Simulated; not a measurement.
```yaml
crystal:
  lattice:
    - [4.39992, -0.00309, 5.37600]
    - [-5.29184, 5.24378, -0.02245]
    - [-5.30879, -5.26030, -0.00279]
  atoms:
    - { symbol: Hf, position: [0.72604, 0.95103, 0.48189] }
    - { symbol: Y, position: [0.71469, 0.46001, 0.99465] }
    - { symbol: Hf, position: [0.29024, 0.55288, 0.01691] }
    - { symbol: Hf, position: [0.30728, 0.07248, 0.53030] }
    - { symbol: Hf, position: [0.77377, 0.01584, 0.03665] }
    - { symbol: Hf, position: [0.80072, 0.50831, 0.55966] }
    - { symbol: Y, position: [0.20223, 0.47542, 0.44770] }
    - { symbol: Hf, position: [0.20881, 0.98478, 0.93367] }
    - { symbol: O, position: [0.97947, 0.11500, 0.37660] }
    - { symbol: O, position: [0.99648, 0.65210, 0.89189] }
    - { symbol: O, position: [0.01914, 0.35179, 0.09949] }
    - { symbol: O, position: [0.03388, 0.87778, 0.61294] }
    - { symbol: O, position: [0.53717, 0.63203, 0.37430] }
    - { symbol: O, position: [0.50444, 0.08926, 0.84976] }
    - { symbol: O, position: [0.48079, 0.90801, 0.14309] }
    - { symbol: O, position: [0.48569, 0.38101, 0.63019] }
    - { symbol: F, position: [0.35711, 0.81894, 0.48819] }
    - { symbol: O, position: [0.34394, 0.29713, 0.99616] }
    - { symbol: O, position: [0.62782, 0.70778, 0.00884] }
    - { symbol: O, position: [0.63233, 0.18250, 0.50357] }
    - { symbol: O, position: [0.12721, 0.49138, 0.70440] }
    - { symbol: F, position: [0.13797, 0.99196, 0.19202] }
    - { symbol: O, position: [0.84757, 0.97585, 0.80117] }
    - { symbol: O, position: [0.86523, 0.50674, 0.32595] }
```

Levels used, each named beside its values: PBE (plane waves to 420 eV, PAW); PBE with spin-orbit coupling (plane waves to 420 eV, PAW). Geometries and values that name no level are of the first. Values not marked SOC have no spin–orbit coupling; PBE gaps are too small against experiment. Its k-point mesh 4×4×4, Fermi–Dirac width 0.01 eV.

Question: Give the composition and order of this alloy cell, and its volume, bond lengths and gap.

Answer: A 24-atom cell of (Hf,Y)(O,F)O started in the baddeleyite structure, site fractions Hf 0.750, Y 0.250, O 0.750, F 0.250, short-range order in the first shell -0.14 on the cation sites and -0.07 on the mixed anion sites (0 is random, a negative value favours unlike neighbours), space group P1 at the end.
| Item | Result |
|---|---|
| volume per atom | 12.45 Å³ |
| Hf–O bonds | 2.164 Å on average, from 1.990 to 2.401 (37) |
| O–Y bonds | 2.298 Å on average, from 2.168 to 2.432 (13) |
| F–Hf bonds | 2.239 Å on average, from 2.118 to 2.354 (5) |
| F–Y bonds | 2.242 Å on average, from 2.242 to 2.242 (1) |
| PBE gap over the mesh and a search of the zone | 4.18 eV |
| PBE+SOC gap over the mesh and listed points off it | 4.17 eV |
